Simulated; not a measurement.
Consider La2O3 (space group P-3m1, No. 164; a = 3.935 Å, c = 6.126 Å). Axes: x lies along a and z along c of the hexagonal cell.

Levels (PAW, earlier PAW set): r2SCAN (500 eV, without spin-orbit coupling); HSE06 (420 eV, no spin-orbit coupling).

Its gap is 4.23 eV with r2SCAN and 5.29 eV with HSE06.

The change: uniaxial stress, 2 GPa compression along x, with the cell and atoms free to relax against it.

With r2SCAN the gap becomes 4.16 eV.

**Question.** If the HSE06 correction stayed the same, what would the HSE06 gap be, and what does the HSE06 run give?

**Answer.** A rigid correction of +1.06 eV gives 5.22 eV. The HSE06 run gives 5.25 eV, close to the rigid estimate on the scale of the whole gap. The load's own effect is small, though, and comes out clearly smaller with HSE06 (5.29 to 5.25 eV) than with r2SCAN (4.23 to 4.16 eV), so these values don't show that the two effects add.

Single points use the geometry relaxed with r2SCAN. HSE06 was sampled on its mesh, a few special points and the semilocal edge points, so its gap is an upper bound. Load acts through the strain it causes; cell and atoms are relaxed under it. Beyond what the load breaks, stability against distortions was not tested.
